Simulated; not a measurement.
Start of a relaxation of (Al,Ga,In)P alloy cell Al2Ga3In3P8 (zinc blende start), prepared with a machine-learned potential:

```yaml
crystal:
  lattice:
    - [0.00240, 5.63429, 5.64357]
    - [5.64324, 0.00273, 5.64324]
    - [5.64357, 5.63429, 0.00240]
  atoms:
    - { symbol: Ga, position: [0.00253, 0.99727, 0.99810] }
    - { symbol: In, position: [0.00162, 0.99656, 0.50162] }
    - { symbol: Al, position: [0.00347, 0.50461, 0.99571] }
    - { symbol: Ga, position: [0.99986, 0.49995, 0.49986] }
    - { symbol: In, position: [0.50002, 0.99813, 0.00002] }
    - { symbol: Ga, position: [0.49810, 0.99727, 0.50253] }
    - { symbol: In, position: [0.49868, 0.50288, 0.99868] }
    - { symbol: Al, position: [0.49571, 0.50461, 0.50347] }
    - { symbol: P, position: [0.11097, 0.13870, 0.11210] }
    - { symbol: P, position: [0.12962, 0.13133, 0.62962] }
    - { symbol: P, position: [0.10788, 0.63034, 0.13190] }
    - { symbol: P, position: [0.13085, 0.60617, 0.63084] }
    - { symbol: P, position: [0.63748, 0.11300, 0.13748] }
    - { symbol: P, position: [0.61210, 0.13870, 0.61097] }
    - { symbol: P, position: [0.63919, 0.61016, 0.13919] }
    - { symbol: P, position: [0.63190, 0.63034, 0.60788] }
```

Computed with PBE (plane waves to 420 eV, PAW). No spin–orbit coupling. Its k-point mesh 4×4×4, Fermi–Dirac width 0.01 eV.

Held fixed: nothing of the cell; free forces relaxed under 0.03 eV/Å.

What does it relax into, and how much energy is released?

The energy falls by 0.078 eV, and the end has space group Cm, which the start had and the run cannot lower.

```yaml
crystal:
  lattice:
    - [0.00141, 5.68499, 5.67266]
    - [5.67118, 0.00290, 5.67118]
    - [5.67266, 5.68499, 0.00141]
  atoms:
    - { symbol: Ga, position: [0.00008, 0.99990, 0.00017] }
    - { symbol: In, position: [0.00005, 0.99952, 0.50005] }
    - { symbol: Al, position: [0.00011, 0.50046, 0.99951] }
    - { symbol: Ga, position: [0.99997, 0.50003, 0.49997] }
    - { symbol: In, position: [0.49998, 0.99965, 0.99998] }
    - { symbol: Ga, position: [0.50017, 0.99990, 0.50008] }
    - { symbol: In, position: [0.49997, 0.50071, 0.99997] }
    - { symbol: Al, position: [0.49951, 0.50046, 0.50011] }
    - { symbol: P, position: [0.11391, 0.13686, 0.11366] }
    - { symbol: P, position: [0.12987, 0.12954, 0.62987] }
    - { symbol: P, position: [0.11001, 0.62966, 0.12948] }
    - { symbol: P, position: [0.13073, 0.60917, 0.63073] }
    - { symbol: P, position: [0.63555, 0.11437, 0.13555] }
    - { symbol: P, position: [0.61366, 0.13686, 0.61391] }
    - { symbol: P, position: [0.63696, 0.61325, 0.13696] }
    - { symbol: P, position: [0.62948, 0.62966, 0.61001] }
```
